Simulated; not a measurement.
Input and output of a self-consistent single point for P (R-3m, 2 atoms in the cell) (unnamed code).

Computed with PBEsol, harder PAW files (source: dft) made with PBE (plane waves; the unnamed code).

The change in words: lattice scaled by 0.98; basis.ecutwfc: 420 eV → 900 eV; hamiltonian.pseudopotentials: {kind: paw} (the program's default PAW files) → {kind: paw, source: dft}. Reference geometry:
```xyz
2
Lattice="1.7309 0.9993 3.1391 -1.7309 0.9993 3.1391 0.0000 -1.9987 3.1391" Properties=species:S:1:pos:R:3 pbc="T T T"
P      0.0000     0.0000     2.1885
P      0.0000     0.0000     7.2787
```

Reference input (self-consistent single point, DFT, PBEsol, plane waves, default PAW files made with PBE): basis.ecutwfc = 420 eV; kpoints.mp_grid.grid = 11 11 11; hamiltonian.xc = pbesol; hamiltonian.pseudopotentials = {kind: paw} (the program's default PAW files); scf.occupations.method = gaussian; scf.occupations.width = 0.1 eV. This run's input differs from it in these lines:

Unnamed-code input:
```diff
@@ -3,5 +3,5 @@
   lattice:
-    - [1.730902, 0.999337, 3.139069]
-    - [-1.730902, 0.999337, 3.139069]
-    - [0.000000, -1.998674, 3.139069]
+    - [1.696284, 0.979350, 3.076288]
+    - [-1.696284, 0.979350, 3.076288]
+    - [0.000000, -1.958701, 3.076288]
   atoms:
@@ -10,3 +10,3 @@
 basis:
-  ecutwfc: 420.0
+  ecutwfc: 900.0
 kpoints:
@@ -18,2 +18,3 @@
     kind: paw
+    source: dft
 scf:
```

The program printed (abridged):

```
SCF iter   1: F=—  HF=-1480.200300 eV  |F-HF|=—  |Δ(HF+E_count)|=         —  Δρ=3.67e-2  dr2=2.36e-1  ethr=3.10e-3  ⟨swp⟩=6.4  Hψ=11877  notcnv=0
all-band conjugate gradients solve this SCF's bands
preconditioner: auto → none
SCF iter   2: F=—  HF=-1480.166916 eV  |F-HF|=—  |Δ(HF+E_count)|=   3.34e-2  Δρ=2.21e-2  dr2=8.93e-2  ethr=2.36e-3  ⟨swp⟩=1.0  Hψ=2482  notcnv=0
SCF iter   3: F=—  HF=-1480.147915 eV  |F-HF|=—  |Δ(HF+E_count)|=   1.90e-2  Δρ=1.38e-3  dr2=6.57e-4  ethr=8.93e-4  ⟨swp⟩=1.0  Hψ=1313  notcnv=0
SCF iter   4: F=—  HF=-1480.147897 eV  |F-HF|=—  |Δ(HF+E_count)|=   1.88e-5  Δρ=4.33e-4  dr2=5.07e-5  ethr=6.57e-6  ⟨swp⟩=2.4  Hψ=1976  notcnv=0
SCF iter   5: F=—  HF=-1480.147894 eV  |F-HF|=—  |Δ(HF+E_count)|=   2.88e-6  Δρ=1.17e-4  dr2=4.49e-6  ethr=5.07e-7  ⟨swp⟩=2.1  Hψ=1931  notcnv=0
SCF iter   6: F=—  HF=-1480.147893 eV  |F-HF|=—  |Δ(HF+E_count)|=   1.05e-6  Δρ=1.66e-5  dr2=1.04e-7  ethr=4.49e-8  ⟨swp⟩=2.2  Hψ=1941  notcnv=0
SCF iter   7: F=-1480.147893 eV  HF=-1480.147893 eV  |F-HF|=2.48e-11  |Δ(HF+E_count)|=   2.21e-8  Δρ=1.12e-6  dr2=1.66e-10  ethr=1.00e-9  ⟨swp⟩=6.2  Hψ=6918  notcnv=0
SCF 1 converged in 7 iterations: F = -1480.147893 eV  dr2 = 1.66e-10
Free energy (F): -1480.147893 eV
Internal energy: -1480.145803 eV  (E = F + TS)
E sigma→0 (E₀):  -1480.146848 eV
Entropy (-TS):   -0.002090 eV (-1.045 meV/atom)
Fermi energy:    10.767081 eV
--- Forces (eV/Å), atoms counted from 1 ---
  atom   1  P      0.00000000    -0.00000002     0.27875972
  atom   2  P     -0.00000000     0.00000002    -0.27875972
--- Stress (GPa, compression-positive) ---
        2.668884      -0.000000       0.000000
       -0.000000       2.668884       0.000000
        0.000000       0.000000      -0.790597
  P = ⅓ Tr σ = 1.5157 GPa (15.157 kbar)
  The stress holds the Pulay correction. Without it, at fixed plane waves, as pw.x and ABINIT print it: P = 1.5152 GPa
```

The run converged in 7 iterations. Against the reference run the pressure goes from -4.25 to 1.52 GPa and the largest force goes from 0.141 to 0.279 eV/Å.

The starting cell comes from a database of computed structures (which also holds hypothetical and non-ambient phases and stackings), without a prior relaxation at this level. Its lattice was rescaled by up to half a per cent. One atom was moved a little off its site on purpose. For this run, on top of that: lattice scaled by 0.98. The unnamed code's pressure includes its estimate of the finite-basis (Pulay) stress.
